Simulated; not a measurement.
Consider MoSe$_{2}$ in the 2H-MoS2 type structure (space group P6_3/mmc, No. 194; a = 3.228 Å, c = 12.347 Å; layered, stacked along the Cartesian z axis).

One thing is altered: the layers are restacked (one layer a cell, next layer shifted by (a₁+a₂)/3, start R3m; shifts [u, v] are in units of the layer's in-plane vectors (at 120° in hexagonal layers), while a₁, a₂ are such vectors taken at 60°) and relaxed.

Levels (PAW): PBEsol-D3(BJ) (420 eV, spin-orbit coupling left out); PBEsol+SOC (420 eV, spin-orbit coupling included).

The geometry is relaxed with PBEsol-D3(BJ).

PBEsol-D3(BJ) band gap: 0.54 eV
PBEsol-D3(BJ) smallest direct gap: 1.65 eV

Problem. How does going to PBEsol+SOC change the band gap, hole mass, electron mass and smallest direct gap?

Solution. The band gap decreases by 0.03 eV, from 0.54 eV to 0.51 eV; the hole mass (principal values) comes out as 0.59, 0.59, 2.0 mₑ (at T); the electron mass (principal values) amounts to 0.39, 0.46, 0.62 mₑ (off the special points); the smallest direct gap decreases by 0.11 eV to 1.53 eV.

Single points use the geometry relaxed with PBEsol-D3(BJ). The spin-orbit shifts are approximate. Effective masses come from finite differences of ±0.01 Å⁻¹. Relaxations started from symmetric cells, and stability against distortions was not tested. No dispersion term is included in some or all runs, though the crystal is layered or molecular. Labels are those of the standard path for the cell's own space group.
